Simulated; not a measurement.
## Spinel MgAl2O4: smallest direct gap on the k points sampled by level of theory

No measured value is used here.

| level (code) | value (eV) | cell (Å³/atom) |
|---|---|---|
| LDA | 5.34 | 9.43 |
| PBE | 5.45 | 9.43 |
| PBE-D4 | 5.33 | 9.53 |
| PBEsol-D3(BJ) | 5.38 | 9.35 |
| r²SCAN+rVV10 | 6.20 | 9.38 |
| B3LYP (VWN-RPA form) | ___ | 9.43 |
| G0W0@PBEsol | ___ | 9.43 |

**Question.** What belongs in the gaps?

**Answer.** 
- B3LYP (VWN-RPA form), value (eV): 7.71
- G0W0@PBEsol, value (eV): 8.29

Computed values are for a static lattice.  Values are at the measured cell; PBE-D4 at the level's own relaxed cell; PBEsol-D3(BJ) at the level's own equilibrium cell; r²SCAN+rVV10 at the level's own relaxed cell. Cutoffs and k meshes differ between the levels. The program's density-functional and Hartree–Fock values are scalar-relativistic unless marked +SOC, with PAW data made under PBE.
